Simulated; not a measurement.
**TiAl, response to strain**

The reference is TiAl (space group P4/mmm, No. 123; a = 2.813 Å, c = 4.062 Å; relaxed with 0.1 eV smearing).

Strains are applied to the cell and any free atomic positions relax.

All numbers come from r2SCAN, PAW, 500 eV (no SOC).

Candidates:
(a) isotropic strain +3.00 %
(b) isotropic strain +2.00 %
(c) isotropic strain +1.00 %
(d) isotropic strain +0.50 %

Notes on the quantities. energy relative to the base: free energy F.

Question: By roughly how many meV per atom does each strain raise the energy relative to the base?

Answer: (a) isotropic strain +3.00 % (+45 meV/atom), (b) isotropic strain +2.00 % (+21 meV/atom), (c) isotropic strain +1.00 % (+5.3 meV/atom), (d) isotropic strain +0.50 % (+1.3 meV/atom)

Stability against distortions was not tested. The final runs are not spin-polarised.
